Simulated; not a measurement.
Carrier doping in TiO2

The reference is TiO2 in the rutile structure (space group P4_2/mnm, No. 136; a = 4.591 Å, c = 2.939 Å).

Carriers are added at fixed cell with a uniform background; the Fermi–Dirac width is that of 300 K.

The values are results of PBEsol (plane waves to 420 eV, PAW, no SOC), not measurements.

Notes on the quantities. Fermi level from band edge: Fermi level relative to the doped band's edge (positive inside the band; to 0.05 eV).

| hole density (10^21 cm⁻³) | Fermi level from band edge (eV) |
|---|---|
| 2 | 0.25 |
| 3 | ? |
| 7 | 0.55 |
| 20 | 0.75 |

Q: Fit E_F = C n^s, fitted as a line in log–log form (a parabolic band gives s = 2/3) to the rows shown and predict the withheld row.

A: Least squares on the printed values gives C = 0.19 eV, s = 0.48 (largest residual 0.07 eV); this predicts 0.32 eV, and the run gives 0.35 eV, in agreement.

Carriers are added with a uniform compensating background; total energy and stress of such cells depend on the potential's zero and are not compared; many-body gap narrowing is missing at this level. Whether these cells are dynamically stable was not tested. All final runs are without spin polarisation.

The program is an electronic-structure code.
